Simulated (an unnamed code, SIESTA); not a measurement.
# One structure in several programs: GaCuSe2 (I-42d, 8 atoms in the cell)

Relaxation of cell and atoms.

```xyz
8
Lattice="-2.8224 2.8224 5.5968 2.8224 -2.8224 5.5968 2.8224 2.8224 -5.5968" Properties=species:S:1:pos:R:3 pbc="T T T"
Ga     2.8224     0.0000     2.7984
Ga     0.0000     0.0000     5.5968
Cu     0.0000     2.8224     2.7984
Cu     0.0000     0.0000     0.0000
Se     1.4112     1.3899    -1.3992
Se     1.3899     4.2336     1.3992
Se     1.4112     1.4325     4.1976
Se     1.4325    -1.4112     6.9960
```

Shared settings, as the unnamed code writes them: kpoints.mp_grid.grid = 3 3 3; scf.occupations.method = gaussian; scf.occupations.width = 0.1 eV. Potentials and cutoffs stand in the table.

```json
[
 {"code": "unnamed code", "model": "PBE, PAW files", "final volume (Å³/atom)": "22.68", "cutoff": "default"},
 {"code": "SIESTA", "model": "GGA PBE, numerical atomic orbitals TZP, PseudoDojo PBE standard norm-conserving potentials (rewritten from UPF to PSML)", "final volume (Å³/atom)": "23.32", "cutoff": "grid 300 Ry"}
]
```

On the unnamed code's run: spin polarisation is off.

The spread over the programs that give each value: final volume within 0.64 Å³/atom.

SIESTA uses small atom-centred bases, whose incompleteness enters pressures, forces and empty levels differently from a plane-wave cutoff. The programs treat the finite-basis stress differently while the cell relaxes: the unnamed code adds an estimate of it. The relaxed cells also differ in shape: the unnamed code's kept I-42d, while SIESTA's ended slightly distorted from it and clearly longer along c, which makes up the gap in volume. So that gap isn't a uniform expansion of one structure.

The shared mesh is coarse (it stands for a supercell whose shortest vector is 17 Å), so the values are not converged in it.

The starting cell comes from a database of computed structures (which also holds hypothetical and non-ambient phases and stackings), without a prior relaxation at this level. Its lattice was rescaled by a random factor within 2.5 % of one.

Keys are those of the unnamed code.
